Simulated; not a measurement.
# V_Cu+Cr_Cu in fcc Cu

Computed with PBE, PAW (plane waves to 420 eV). Set-up: 32-site cell; 6×6×6 shifted k-points; start: the Cu site; Cu 2.57 Å away; no Hubbard U; not converged in cell size; the relaxation kept the symmetry of the starting site; relaxed from one start, so a lower configuration may exist.

Neighbours after relaxation, in Å: of the emptied site: Cr 2.46, Cu 2.52, Cu 2.52, Cu 2.53, Cu 2.53, Cu 2.53, Cu 2.53, Cu 2.54 (the shell may go on); of the Cr atom: Cu 2.55, Cu 2.55, Cu 2.55, Cu 2.55, Cu 2.59, Cu 2.59, Cu 2.63, Cu 2.63 (the shell may go on).

Formation energies E_f are those of the neutral cell. Chemical conditions: host crystal and elements as references (Δμ(Cu) = 0.00 eV, Δμ(Cr) = 0.00 eV; Cr taken from its element, since no compound that bounds it was computed at this level; only phases computed here count, gases as isolated molecules at 0 K). Reference phases: Cr: bcc Cr, antiferromagnetic, Cu: fcc Cu.

The name describes the start; the neighbours show where the atoms ended.

| charge | moment (μB) | largest move off a lattice site (Å) | E_f, host crystal and elements as references (eV) |
|---|---|---|---|
| 0 | 3.81 | 0.11 | 2.03 |

The host is a metal, so the cell's moment needn't be a whole number, and there are no charge levels in a gap to give.

All states together cost about 2.4 core-hours (a rough figure).
